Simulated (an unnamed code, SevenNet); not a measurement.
For PbI2 (P6₃mc, No. 186), the machine-learned potential SevenNet-l3i5 (trained on PBE and PBE+U data) gives:

| Property | Value |
|---|---|
| equilibrium lattice constant a | 4.679 Å |
| c axis length | 16.080 Å |

**Question.** What does LDA in the unnamed code (PAW) give for the same quantities?

**Answer.** 
- lattice constant a: 4.464 Å (drops by 4.6 %)
- lattice parameter c: 13.649 Å (shrinks by 15 %)

Changes are worked out from the printed values.

Unless a cell is named, each level is at its own relaxed cell (SevenNet-l3i5 50.81, LDA 39.25 Å³/atom).

Levels without +SOC leave out spin–orbit coupling, which shifts energies and cells of such heavy elements.

Caveats: neither LDA nor the PBE data behind SevenNet-l3i5 has a dispersion term, which matters for the spacing of the layers along c; PBE without one typically leaves layers too far apart. The unnamed code's density-functional and Hartree–Fock values are scalar-relativistic unless marked +SOC, with PAW data made under PBE.

The unnamed code is a program for electronic structure.
